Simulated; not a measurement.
## A computed series for BN: pressure series

Start from BN in the wurtzite structure (space group P6_3mc, No. 186; a = 2.5545 Å, c = 4.2246 Å).

Cell and atoms are relaxed at each pressure.

Level of theory: PBE (PAW; 420 eV plane waves; spin-orbit coupling left out).

```json
[
 {"P (GPa)": "-2.00", "V (Å³/atom)": "6.001"},
 {"P (GPa)": "-1.00", "V (Å³/atom)": "5.985"},
 {"P (GPa)": "0.90", "V (Å³/atom)": "5.954"},
 {"P (GPa)": "2.10", "V (Å³/atom)": "5.935"},
 {"P (GPa)": "4.50", "V (Å³/atom)": "5.898"},
 {"P (GPa)": "9.00", "V (Å³/atom)": "5.832"},
 {"P (GPa)": "15.00", "V (Å³/atom)": "5.748"},
 {"P (GPa)": "22.50", "V (Å³/atom)": "5.650"},
 {"P (GPa)": "30.00", "V (Å³/atom)": "5.560"}
]
```

A third-order Birch–Murnaghan fit to these points gives V₀ = 5.97 Å³/atom, B₀ = 371 GPa and B₀′ = 3.7. At pressure 30 GPa the volume is 93.2 % of V₀.

Between the base and pressure 30 GPa the gap moves from 5.23 eV to 5.07 eV, a mean slope of -5.3 meV/GPa.

Load acts through the strain it causes; cell and atoms are relaxed under it. No phonon test of stability was made. No other phases were tried under pressure.
